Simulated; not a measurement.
The reference is Li in the bcc (W type) structure (space group Im-3m, No. 229).

```xyz
1
Lattice="-1.7387 1.7387 1.7387 1.7387 -1.7387 1.7387 1.7387 1.7387 -1.7387" Properties=species:S:1:pos:R:3 pbc="T T T"
Li     0.0000     0.0000     0.0000
```

The other end (x = 1) is K in the bcc (W type) structure (space group Im-3m, No. 229): 76.40 Å³/atom, gap zero.

All numbers come from r2SCAN, PAW, 500 eV (spin-orbit coupling left out).

K replaces a fraction x of Li; each row is one arrangement (x, atoms in the cell, starting space group or random), fully relaxed.

One change was made to it. Results:

The shortest interatomic distance shrinks by 0.0092 Å (3.012 Å → 3.002 Å); the mixing energy amounts to +0.10 eV/atom (to 0.01 eV only: unlike meshes or grids).

What was done to the base?
(A) x(K) = 0.25, 4 atoms, Cmmm
(B) x(K) = 0.25, 4 atoms, R-3m
(C) x(K) = 0.5, 4 atoms, Fd-3m
(D) x(K) = 0.75, 4 atoms, Immm

A, x(K) = 0.25, 4 atoms, Cmmm. For comparison, the shortest interatomic distance in the other runs: x(K) = 0.75, 4 atoms, Immm gives 3.914 Å; x(K) = 0.5, 4 atoms, Fd-3m gives 3.871 Å; x(K) = 0.25, 4 atoms, R-3m gives 3.484 Å.

Each cell is one ordered arrangement of few atoms, which overstates ordering effects compared with a random alloy. Whether these cells are dynamically stable was not tested. Under x(K) = 0.25, 4 atoms, Cmmm the cell changed shape so far that it is another structure.
